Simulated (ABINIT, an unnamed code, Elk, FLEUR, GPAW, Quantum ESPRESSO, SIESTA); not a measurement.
FeSb (P6_3/mmc, 4 atoms in the cell) computed with different codes at matched settings

Self-consistent single point.

```yaml
crystal:
  lattice:
    - [4.01481, 0.00000, 0.00000]
    - [-2.00740, 3.47693, 0.00000]
    - [0.00000, 0.00000, 5.01976]
  atoms:
    - { symbol: Fe, position: [0.00000, 0.00000, 0.00000], spin: 4.0 }
    - { symbol: Fe, position: [0.00000, 0.00000, 0.50000], spin: 4.0 }
    - { symbol: Sb, position: [0.66667, 0.33333, 0.25000] }
    - { symbol: Sb, position: [0.33333, 0.66667, 0.75000] }
```
(The spins are starting values, not results.)

All programs got the same cell, k-point mesh and kind of occupations, and the same starting moments (in the unnamed code's words: kpoints.mp_grid.grid = 6 6 4; magnetization.spin_polarized = true; scf.occupations.method = gaussian; scf.occupations.width = 0.136 eV); potentials, basis and cutoffs are each program's usual ones.

| code | model | pressure (GPa) | size of the net moment (μB/atom) | k-points | cutoff |
|---|---|---|---|---|---|
| SIESTA | LDA PW92, numerical atomic orbitals DZP, PseudoDojo LDA standard norm-conserving potentials (rewritten from UPF to PSML) | -6.65 | 0.73 | 89 | grid 350 Ry |
| Quantum ESPRESSO | LDA (PZ), PSlibrary PAW (LDA) pseudopotentials | -9.75 | 0.58 | 21 | 55 Ry |
| unnamed code | LDA (PW92), PAW files made with PBE | -8.85 | 0.68 | 21 | default |
| FLEUR | LDA (Perdew-Zunger), all-electron FLAPW (FLEUR), scalar-relativistic valence | – | 0.58 | 21 | Kmax 4.1 1/bohr |
| ABINIT | LDA (PW92), norm-conserving pseudopotentials (PseudoDojo nc-sr-04 LDA standard) | -8.14 | 0.72 | 21 | 45 Ha |
| GPAW | LDA (Perdew-Wang 92), GPAW PAW datasets LDA (gpaw-data 1.0.1) | -9.62 | 0.67 | 21 | 800 eV |
| Elk | LDA (PW92), all-electron FP-LAPW, Elk's shipped species files, APW+lo basis with extra local orbitals | – | 0.66 | 21 | rgkmax 8 |

A dash marks a value that a program does not give, or that is left out as unsure.

The net moments differ, which can mean other magnetic states; other values may part for that reason too.

The spread over the programs that give each value: pressure within 3.10 GPa; size of the net moment within 0.15 μB/atom.

The starting cell comes from a database of computed structures (which also holds hypothetical and non-ambient phases and stackings), without a prior relaxation at this level. On the unnamed code's run: Spin-orbit coupling is off. The magnetic order is the one reached from the typed start; others were not searched systematically. In the base run, with a pressure of about -9 GPa the cell is away from its equilibrium volume at this level.

**Question.** Why do the programs differ, and what cannot be compared?

**Answer.** Differences of this kind can come from the potentials, where these differ, and from what each basis and cutoff leave unconverged. The valence holds different numbers of electrons (SIESTA 62, Quantum ESPRESSO 26, the unnamed code 62, FLEUR 62, ABINIT 62, GPAW 46). The zero of total energies and Fermi levels follows the potentials and each program's conventions, so they are not compared here. SIESTA uses small atom-centred bases, whose incompleteness enters pressures, forces and empty levels differently from a plane-wave cutoff. FLEUR and Elk treat all electrons, but the usual bases taken here (sphere radii, linearisation, local orbitals, empty states) were not tested for convergence, so the values are no reference for the others. The unnamed code's pressure is given at a fixed set of plane waves, as the other plane-wave codes print theirs; with its correction for the finite basis it is -8.79 GPa. The same LDA comes in different parametrisations, which differ slightly. Site moments depend on each program's spheres or projections; the total moment of the cell does not. The programs reduce the same mesh by symmetry to different extents, which changes the work and not the result. In the pressure, SIESTA (by 2.59) and ABINIT (by 1.09) lie more than 1 GPa from the median of the plane-wave programs.

Keys are those of the unnamed code.
